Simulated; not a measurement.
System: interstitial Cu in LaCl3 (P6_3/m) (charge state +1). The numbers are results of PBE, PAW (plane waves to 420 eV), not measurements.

Input file:

Input:
```yaml
crystal:
  lattice:
    - [15.19580022, 0.0, 0.0]
    - [-7.59790012, 13.15994902, 0.0]
    - [0.0, 0.0, 8.76926156]
  atoms:
    - { symbol: La, position: [0.3316808, 0.1648283, 0.3722958] }
    - { symbol: La, position: [0.3318864, 0.1627228, 0.876768] }
    - { symbol: La, position: [0.3341645, 0.6689457, 0.3725965] }
    - { symbol: La, position: [0.3338699, 0.6684941, 0.8770774] }
    - { symbol: La, position: [0.8312808, 0.1651744, 0.3735288] }
    - { symbol: La, position: [0.8315267, 0.1651347, 0.874333] }
    - { symbol: La, position: [0.8334495, 0.6668886, 0.3736428] }
    - { symbol: La, position: [0.8332113, 0.667058, 0.8744633] }
    - { symbol: La, position: [0.163974, 0.3345736, 0.1253353] }
    - { symbol: La, position: [0.1589239, 0.3278295, 0.6225124] }
    - { symbol: La, position: [0.1648203, 0.8313836, 0.1251564] }
    - { symbol: La, position: [0.165006, 0.8315912, 0.6248573] }
    - { symbol: La, position: [0.6661903, 0.3336495, 0.1238676] }
    - { symbol: La, position: [0.6709297, 0.3352233, 0.6242467] }
    - { symbol: La, position: [0.6677399, 0.8339687, 0.1243667] }
    - { symbol: La, position: [0.6675849, 0.8331769, 0.6240363] }
    - { symbol: Cl, position: [0.3111159, 0.3511107, 0.3725583] }
    - { symbol: Cl, position: [0.3027111, 0.3480398, 0.8853999] }
    - { symbol: Cl, position: [0.3042321, 0.8464886, 0.3756924] }
    - { symbol: Cl, position: [0.3042535, 0.8463974, 0.8743334] }
    - { symbol: Cl, position: [0.8043517, 0.346468, 0.3733918] }
    - { symbol: Cl, position: [0.8044168, 0.346103, 0.8747451] }
    - { symbol: Cl, position: [0.8045761, 0.8469788, 0.3740711] }
    - { symbol: Cl, position: [0.8045446, 0.8469148, 0.8740466] }
    - { symbol: Cl, position: [0.1953621, 0.1541523, 0.1244231] }
    - { symbol: Cl, position: [0.1966272, 0.1544417, 0.6253804] }
    - { symbol: Cl, position: [0.19514, 0.6523279, 0.1252795] }
    - { symbol: Cl, position: [0.1977299, 0.6519112, 0.6246089] }
    - { symbol: Cl, position: [0.6945337, 0.1536401, 0.1240837] }
    - { symbol: Cl, position: [0.6950739, 0.1533847, 0.6241875] }
    - { symbol: Cl, position: [0.6953734, 0.6537523, 0.1243763] }
    - { symbol: Cl, position: [0.6963692, 0.6542389, 0.6238864] }
    - { symbol: Cl, position: [0.4558319, 0.3024202, 0.1237804] }
    - { symbol: Cl, position: [0.4556211, 0.3147882, 0.6297126] }
    - { symbol: Cl, position: [0.4576196, 0.8054112, 0.1245038] }
    - { symbol: Cl, position: [0.456588, 0.8022476, 0.625185] }
    - { symbol: Cl, position: [0.9576025, 0.3046342, 0.1240893] }
    - { symbol: Cl, position: [0.9567124, 0.304502, 0.623357] }
    - { symbol: Cl, position: [0.9577178, 0.8042623, 0.1246522] }
    - { symbol: Cl, position: [0.9579482, 0.8042547, 0.6244742] }
    - { symbol: Cl, position: [0.0419017, 0.1941611, 0.3729871] }
    - { symbol: Cl, position: [0.0427566, 0.1949295, 0.8746286] }
    - { symbol: Cl, position: [0.0419496, 0.6948249, 0.3755883] }
    - { symbol: Cl, position: [0.0422523, 0.6949357, 0.8743074] }
    - { symbol: Cl, position: [0.5405559, 0.1967604, 0.3776405] }
    - { symbol: Cl, position: [0.5409547, 0.1965199, 0.8711888] }
    - { symbol: Cl, position: [0.5408966, 0.6957488, 0.3736863] }
    - { symbol: Cl, position: [0.5414929, 0.6965337, 0.8755841] }
    - { symbol: Cl, position: [0.1541294, 0.4587347, 0.3777795] }
    - { symbol: Cl, position: [0.1545413, 0.458023, 0.8708369] }
    - { symbol: Cl, position: [0.1541825, 0.9583283, 0.3747946] }
    - { symbol: Cl, position: [0.1531582, 0.9577037, 0.8751264] }
    - { symbol: Cl, position: [0.6527692, 0.4564317, 0.3749507] }
    - { symbol: Cl, position: [0.6533088, 0.4571547, 0.873551] }
    - { symbol: Cl, position: [0.6527417, 0.9572157, 0.3749864] }
    - { symbol: Cl, position: [0.6529668, 0.9571025, 0.8732674] }
    - { symbol: Cl, position: [0.3471378, 0.0413906, 0.1247443] }
    - { symbol: Cl, position: [0.3469021, 0.0440199, 0.6247636] }
    - { symbol: Cl, position: [0.3449675, 0.5422355, 0.1250972] }
    - { symbol: Cl, position: [0.3538372, 0.5318435, 0.6244238] }
    - { symbol: Cl, position: [0.8467338, 0.0425955, 0.1238987] }
    - { symbol: Cl, position: [0.8474713, 0.0428974, 0.6241018] }
    - { symbol: Cl, position: [0.8455821, 0.5416184, 0.1241743] }
    - { symbol: Cl, position: [0.8468337, 0.5424962, 0.6242154] }
    - { symbol: Cu, position: [0.4119579, 0.4272222, 0.6579624] }
  symmetry: { detect: false }
basis:
  ecutwfc: 420
  ecutrho_ratio: 4
  xc_grid: 2
kpoints:
  mp_grid: { grid: [1, 1, 1] }
hamiltonian:
  xc: pbe
  dispersion: none
  pseudopotentials: { kind: paw }
total_charge: 1
scf:
  occupations: { method: fermi_dirac, width: 0.01 }
  n_extra_bands: 21
  lower_state_search: "off"
relax:
  f_tol: 0.025
  max_steps: 70
  adjacent_minimum: "off"
  escape_saddle: false
output:
  forces: true
```

What the program printed (shortened: later set-up and iteration lines, positions, band rows cut):

```
Relaxation: its limit of steps is 70 (relax.max_steps)
WARN dft: RAYON_NUM_THREADS=4 ignored (pool sized by the plan → 4); use --threads N
Pseudopotentials: kind: paw
Pseudopotential: La, paw, valence charge 11
Pseudopotential: Cl, paw, valence charge 7
Pseudopotential: Cu, paw, valence charge 19
Functional definition: PBE
Crystal: 65 atoms, lattice volume = 1753.641 Å³
Basis set: ecut = 420 eV, 34367 PW (Γ), exchange–correlation on 216×216×120 points (8 copies of the dense FFT grid, shifted against one another)
Bands: 286, of which v1, the nominal top of the filled ones, is band 265 counted from 1 (264 counted from 0)
Symmetry: 1 space group operations
k-points: 1
Initial density: superposition of atomic densities (neutral atoms scaled as one to the charged cell's electrons …
Initial wavefunctions: pseudopotential atomic-orbital guess
Eigensolver: davidson (1 slots, one band per worker (no LLC map))
Functional: x = pbe(κ = 0.804, μ = 0.2195149727645171), c = pbe(β = 0.06672455060314922)
SCF iter   1: F=—  HF=-158602.354332 eV  |F-HF|=—  |Δ(HF+E_count)|=         —  Δρ=4.78e-3  dr2=3.66e-1  ethr=1.77e-3  ⟨swp⟩=6.0  Hψ=1122  notcnv=0
all-band conjugate gradients solve this SCF's bands
preconditioner: auto → Resta (q_TF=auto, 2.235 Å⁻¹)
SCF iter   2: F=—  HF=-158602.359229 eV  |F-HF|=—  |Δ(HF+E_count)|=   4.90e-3  Δρ=3.85e-3  dr2=1.56e-1  ethr=6.90e-5  ⟨swp⟩=5.0  Hψ=702  notcnv=0
SCF iter   3: F=—  HF=-158602.332767 eV  |F-HF|=—  |Δ(HF+E_count)|=   2.65e-2  Δρ=1.59e-3  dr2=4.75e-2  ethr=2.95e-5  ⟨swp⟩=4.0  Hψ=684  notcnv=0
SCF iter   4: F=—  HF=-158602.337423 eV  |F-HF|=—  |Δ(HF+E_count)|=   4.66e-3  Δρ=4.99e-4  dr2=5.21e-3  ethr=8.96e-6  ⟨swp⟩=13.0  Hψ=677  notcnv=0  defer=1
SCF iter   5: F=—  HF=-158602.338965 eV  |F-HF|=—  |Δ(HF+E_count)|=   1.54e-3  Δρ=1.59e-4  dr2=7.19e-4  ethr=9.84e-7  ⟨swp⟩=6.0  Hψ=679  notcnv=0
SCF iter   6: F=—  HF=-158602.338932 eV  |F-HF|=—  |Δ(HF+E_count)|=   3.22e-5  Δρ=6.39e-5  dr2=1.02e-4  ethr=1.36e-7  ⟨swp⟩=2.0  Hψ=551  notcnv=0
SCF iter   7: F=—  HF=-158602.338937 eV  |F-HF|=—  |Δ(HF+E_count)|=   4.34e-6  Δρ=3.16e-5  dr2=2.23e-5  ethr=1.93e-8  ⟨swp⟩=2.0  Hψ=551  notcnv=0
SCF iter   8: F=-158602.338934 eV  HF=-158602.338935 eV  |F-HF|=1.13e-6  |Δ(HF+E_count)|=   1.44e-6  Δρ=1.39e-5  dr2=2.90e-6  ethr=2.95e-9  ⟨swp⟩=5.0  Hψ=974  notcnv=0
SCF 1 converged in 8 iterations: F = -158602.338934 eV  dr2 = 2.90e-6
relax step   1: F+E_penalty+E_count = -158602.33893418 eV  Δ(F+E_penalty+E_count) = +0.000e0 eV  max|allowed force component| = 5.814e-1 eV/Å  Δτ_max = 0.0000 Å  (8 SCF iters, dr2 threshold 1.56e-5 eV, accepted)
density extrapolation: transplant  |δρ|_rms = 2.102e-2 e/Å³  SAD shift = 1.073e-1 e/Å³
SCF 2 converged in 6 iterations: F = -158602.412546 eV  dr2 = 1.02e-5
relax step   2: F+E_penalty+E_count = -158602.41254612 eV  Δ(F+E_penalty+E_count) = -7.361e-2 eV  max|allowed force component| = 3.994e-1 eV/Å  Δτ_max = 0.1539 Å  (6 SCF iters, dr2 threshold 2.11e-5 eV, accepted)
density extrapolation: transplant  |δρ|_rms = 2.105e-2 e/Å³  SAD shift = 1.758e-2 e/Å³
SCF 3 converged in 6 iterations: F = -158602.474576 eV  dr2 = 1.47e-6
relax step   3: F+E_penalty+E_count = -158602.47457619 eV  Δ(F+E_penalty+E_count) = -6.203e-2 eV  max|allowed force component| = 1.572e-1 eV/Å  Δτ_max = 0.0483 Å  (6 SCF iters, dr2 threshold 9.97e-6 eV, accepted)
density extrapolation: transplant  |δρ|_rms = 2.106e-2 e/Å³  SAD shift = 7.647e-2 e/Å³
SCF 4 converged in 6 iterations: F = -158602.478513 eV  dr2 = 4.10e-7
relax step   4: F+E_penalty+E_count = -158602.47851265 eV  Δ(F+E_penalty+E_count) = -3.936e-3 eV  max|allowed force component| = 7.251e-2 eV/Å  Δτ_max = 0.0594 Å  (6 SCF iters, dr2 threshold 3.83e-6 eV, accepted)
density extrapolation: transplant  |δρ|_rms = 2.108e-2 e/Å³  SAD shift = 1.472e-1 e/Å³
SCF 5 converged in 7 iterations: F = -158602.482355 eV  dr2 = 3.55e-7
relax step   5: F+E_penalty+E_count = -158602.48235509 eV  Δ(F+E_penalty+E_count) = -3.842e-3 eV  max|allowed force component| = 1.794e-2 eV/Å  Δτ_max = 0.1159 Å  (7 SCF iters, dr2 threshold 8.14e-7 eV, accepted)
SCF 6 converged in 3 iterations: F = -158602.482355 eV  dr2 = 5.58e-8
relax step   6: F+E_penalty+E_count = -158602.48235532 eV  Δ(F+E_penalty+E_count) = -2.280e-7 eV  max|allowed force component| = 1.788e-2 eV/Å  Δτ_max = 0.0000 Å  (3 SCF iters, accepted)
SCF converged after 3 iterations
Stability not checked (too_few_readings)
Free energy (F): -158602.482355 eV
Harris-Foulkes:  -158602.482355 eV  (|F-HF|=1.39e-8)
Internal energy: -158602.482355 eV  (E = F + TS)
E sigma→0 (E₀):  -158602.482355 eV
Fermi energy:    6.473889 eV
--- Per-component energies (eV) ---
  E_band       = -2568.302796
  E_kinetic    = 11068.800876
  E_local      = -27677.958651  (includes V_loc(G=0)·N_el)
  E_nonlocal   = 3308.179475
  E_hartree    = 10207.831237
  E_xc         = -7455.363685
  E_vxc        = -8325.561607  (∫ρ·V_xc dr)
  E_paw        = -119992.807902  (= ΣΔE_a)
  E_vpaw       = -1357.420311  (= ΣTr[D̂ρ^β])
  E_aug_tail   = 0.004629  (compensation charges beyond the density's cutoff)
  E_ewald      = -28061.168333
  E_smearing   = -0.000000  (= −TS)
  E_closure    = -0.000000  (closes the sum)
  E_deformation_potential = 12.506040  (in the stress; not in F)
  Σ components = -158602.482355   (vs F -158602.482355, Δ=0.00e0)
  [band-id]    e_kinetic+e_local+e_nonlocal+2·e_hartree+e_vxc+e_vpaw+e_augmentation_tail = -2568.293115   (vs E_band -2568.302796, Δ=9.68e-3)
--- Forces (eV/Å), atoms counted from 1 ---
  atom   1  La    -0.00437965     0.00836054    -0.00407888
  atom   2  La     0.00199489     0.00723564     0.00113721
  atom   3  La     0.00754287    -0.00484894     0.00190260
  atom   4  La     0.00467284     0.00326033     0.00827754
  atom   5  La     0.00322936     0.00003675    -0.00289725
  atom   6  La     0.00537327    -0.00048854     0.00153155
  atom   7  La    -0.01506853     0.00306201     0.00957337
  atom   8  La    -0.01319660     0.00020606    -0.00939444
  atom   9  La     0.00697151    -0.01543171    -0.00096900
  atom  10  La     0.00238605     0.00456790    -0.00108032
  atom  11  La    -0.00206224     0.00713595     0.00354356
  atom  12  La    -0.00485501     0.00914566    -0.00177330
  atom  13  La    -0.00297623     0.01051359     0.00512339
  atom  14  La     0.00719562     0.00127456    -0.00222079
  atom  15  La    -0.00490110    -0.00011335    -0.00473044
  atom  16  La    -0.00445411     0.00401187     0.00255049
  atom  17  Cl    -0.00309281    -0.00448847    -0.01320016
  atom  18  Cl    -0.00993826    -0.01262959     0.01199850
  atom  19  Cl     0.00140925    -0.00099371    -0.00011813
  atom  20  Cl     0.00188382    -0.00266406    -0.00005537
  atom  21  Cl    -0.00194292     0.00101070     0.00052444
  atom  22  Cl    -0.00237133     0.00228849     0.00006902
  atom  23  Cl     0.00440809    -0.00360000     0.00042502
  atom  24  Cl     0.00402675    -0.00262731    -0.00012799
  atom  25  Cl    -0.00362738     0.00522504    -0.00002376
  atom  26  Cl    -0.00159872     0.00391832     0.00306285
  atom  27  Cl     0.00264988    -0.00151008    -0.00108523
  atom  28  Cl     0.00550713    -0.01089499    -0.00242479
  atom  29  Cl     0.00070425    -0.00279566    -0.00028696
  atom  30  Cl    -0.00281053     0.00240740     0.00023686
  atom  31  Cl     0.00343883     0.00126083     0.00279225
  atom  32  Cl     0.00721296    -0.00281864     0.00059691
  atom  33  Cl    -0.00473737    -0.00414964    -0.00044686
  atom  34  Cl    -0.00113051     0.00338052     0.00397770
  atom  35  Cl     0.00228912    -0.00043279    -0.00130084
  atom  36  Cl     0.00002420     0.00089508    -0.00029979
  atom  37  Cl    -0.00088781     0.00108133     0.00022532
  atom  38  Cl    -0.00018837    -0.00142236     0.00264853
  atom  39  Cl     0.00168768     0.00114003     0.00052143
  atom  40  Cl     0.00102615     0.00123130     0.00001470
  atom  41  Cl     0.00115576     0.00050575     0.00030376
  atom  42  Cl     0.00020506     0.00245833     0.00111676
  atom  43  Cl     0.00370852    -0.00220530    -0.00039246
  atom  44  Cl     0.00430974    -0.00067518     0.00034507
  atom  45  Cl     0.00314975    -0.00197532     0.00012933
  atom  46  Cl    -0.00997398    -0.00136924    -0.00378614
  atom  47  Cl     0.00035044     0.00055262    -0.00026813
  atom  48  Cl     0.00149116     0.00087790     0.00002395
  atom  49  Cl    -0.00258738    -0.00275172     0.00372607
  atom  50  Cl    -0.00028577    -0.00185353    -0.00106039
  atom  51  Cl     0.00128410     0.00025212    -0.00013661
  atom  52  Cl     0.00125317     0.00213712     0.00134304
  atom  53  Cl    -0.00215462    -0.00534666     0.00132515
  atom  54  Cl    -0.00156997    -0.00527210    -0.00393914
  atom  55  Cl     0.00010933    -0.00089622    -0.00006815
  atom  56  Cl     0.00018525    -0.00095167     0.00091139
  atom  57  Cl     0.00153577    -0.00371444     0.00280679
  atom  58  Cl     0.00074938    -0.00145376    -0.00038001
  atom  59  Cl    -0.00138976     0.00158679    -0.00171009
  atom  60  Cl    -0.00776272     0.01787903    -0.00565313
  atom  61  Cl    -0.00045537    -0.00040572     0.00090689
  atom  62  Cl    -0.00181000    -0.00449938    -0.00022475
  atom  63  Cl    -0.00033536    -0.00360773     0.00016662
  atom  64  Cl     0.00096603    -0.00112755     0.00051623
  atom  65  Cu     0.01652978     0.00114392    -0.01024387
  max |Σ_I F_I| component: 7.33e-5 eV/Å
--- Band table ---
  band table: none
--- Relaxed structure (6 steps of the walk, 6 accepted, 0 SCFs on fresh bases) ---
  F+E_penalty+E_count = -158602.48235532 eV   max|allowed force component| = 1.788e-2 eV/Å
```
